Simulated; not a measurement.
**MgO under a change: biaxial strain −3.00 %, plane normal [001], relaxed out of plane**

Base system: MgO in the rock salt structure (space group Fm-3m, No. 225; a = 4.254 Å). Axes: x, y, z lie along the cube axes.

The change: compressive biaxial strain of 3.00 % in the plane normal to [001], as in epitaxy on a mismatched substrate; the out-of-plane cell vector and the atoms relax.

Level of theory: PBE, PAW, 420 eV (no SOC). Settings: 13×13×13 k-points, 0.05 eV Fermi–Dirac smearing.

The space group changes from Fm-3m (No. 225) to I4/mmm (No. 139) and the shortest interatomic distance falls by 0.064 Å to 2.063 Å. The energy goes up by 18 meV/atom and the pressure (mean of the normal stresses, compression positive) rises by 7.20 GPa to 7.21 GPa. The band gap rises by 0.294 eV to 4.76 eV and the gap character stays direct at Γ. The electron mass becomes 0.32 mₑ out of plane, 0.36 mₑ in plane (at Γ) (base: 0.34 mₑ (at Γ)) and the hole mass amounts to 0.36 mₑ out of plane, 2.3 mₑ in plane (at Γ). The valence-band top at Γ (three highest levels, from the VBM) goes from 0.00, 0.00, 0.00 eV to 0.00, -0.10, -0.10 eV and the out-of-plane strain is +2.22 %. The ratio −ε⊥/ε∥ comes out as 0.74 and the mean in-plane stress (compression positive) comes out as +10.8 GPa.

Final structure (turned so that z lies along the plane normal):

```yaml
crystal:
  lattice:
    - [2.91761, 0.00000, 0.00000]
    - [0.00000, 2.91761, 0.00000]
    - [1.45880, -1.45880, 2.17402]
  atoms:
    - { symbol: Mg, position: [0.00000, 0.00000, 0.00000] }
    - { symbol: O, position: [0.50000, 0.50000, 0.00000] }
```

Masses are band curvatures over ±0.01 Å⁻¹ around the edge. No phonon test of stability was made. k-point labels follow each cell's own Brillouin zone.
